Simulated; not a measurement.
# What tensor shear ε_xy = −2.71 % does to AlAs

Consider AlAs in the zinc blende structure (space group F-43m, No. 216; a = 5.6780 Å). Axes: x, y, z lie along the cube axes.

Now apply this change: a pure shear with ε_xy = ε_yx = -0.0271, atoms relaxed at fixed cell.

Calculations: Kohn–Sham DFT with the r2SCAN functional, run with PAW and 500 eV plane waves, no spin-orbit coupling. Γ-centred 10×10×10 mesh, Fermi–Dirac width 0.05 eV.

| quantity | base | changed | shift |
|---|---|---|---|
| volume per atom | 22.88 Å³ | 22.86 Å³ | -0.02 Å³ |
| space group | F-43m (No. 216) | Imm2 (No. 44) | – |
| shortest interatomic distance | 2.459 Å | 2.440 Å | -0.0182 Å |
| energy relative to the base (free energy F) | 0 meV/atom | +12 meV/atom | +12 meV/atom |
| pressure (mean of the normal stresses, compression positive) | 0.00 GPa | 0.05 GPa | +0.056 GPa |
| band gap | 1.82 eV | 1.41 eV | -0.41 eV |
| gap character | – | indirect, Γ → X | – |
| smallest direct gap | 2.63 eV | 2.27 eV | -0.36 eV |
| valence-band top at Γ (three highest levels, from the VBM) | 0.00, 0.00, 0.00 eV | 0.00, -0.27, -0.46 eV | – |
| largest internal atomic displacement | – | 0.022 Å | – |
| stress (xx, yy, zz, yz, xz, xy; compression positive) | – | (0.11, 0.11, -0.05, 0.00, 0.00, 3.16) GPa | – |

Final structure:

```
AlAs
1.0
   -0.07694     2.83898     2.83898
    2.83898    -0.07694     2.83898
    2.76205     2.76205     0.00000
As Al
1 1
Cartesian
  4.14307   4.14307   4.23660
  0.00000   0.00000   0.02187
```

Cost of the whole job for the changed cell (relaxation, final SCF and bands): roughly 120 core-seconds.

The cells carry an imposed strain or load. No phonon test of stability was made. Labels are those of the standard path for the cell's own space group.
